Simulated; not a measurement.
# What tensor shear ε_xy = +1.71 % does to CuI

The parent structure is CuI in the zinc blende structure (space group F-43m, No. 216; a = 6.079 Å). Axes: x, y, z lie along the cube axes.

It is then changed as follows: tensor shear ε_xy = +1.71 % (engineering shear γ = 0.0342), atoms relaxed at fixed cell.

Calculations: plane-wave PAW DFT at the PBE level (unnamed code 420 eV), without spin-orbit coupling. k-mesh 9×9×9 (Γ-centred); smearing 0.05 eV (Fermi–Dirac).

The volume per atom is nearly the same (28.09 Å³ against 28.08 Å³) and the space group goes from F-43m (No. 216) to Imm2 (No. 44). The shortest interatomic distance shrinks by 0.0038 Å to 2.629 Å and the energy increases by 2.2 meV/atom. The pressure (mean of the normal stresses, compression positive) hardly moves (-0.01 GPa against 0.00 GPa) and the band gap drops by 0.03 eV to 1.07 eV. The gap character remains direct at Γ and the valence-band top at Γ (three highest levels, from the VBM) becomes 0.00, -0.03, -0.05 eV (base: 0.00, 0.00, 0.00 eV). The valley order (the lowest conduction-band minima on the path, energy above the VBM, named in the base's zone) changes from Γ 1.10 eV; L along ⟨111⟩ 2.13 eV to Γ 1.07 eV; L along [1-1-1] 2.01 eV; L along [111] 2.22 eV; X along [001] 2.55 eV and the largest internal atomic displacement amounts to 0.022 Å. The stress (xx, yy, zz, yz, xz, xy; compression positive) amounts to (0.00, 0.00, 0.00, 0.00, 0.00, -0.74) GPa.

Final structure:

```
CuI
1.0
    0.05198     3.03967     3.03967
    3.03967     0.05198     3.03967
    3.09165     3.09165     0.00000
Cu I
1 1
Direct
  0.00365   0.00365   0.99635
  0.24635   0.24635   0.25365
```

Spin-orbit coupling, missing from the scalar runs, can matter with I. The cells carry an imposed strain or load. No phonon test of stability was made. The final runs are not spin-polarised. k-point labels follow each cell's own Brillouin zone.
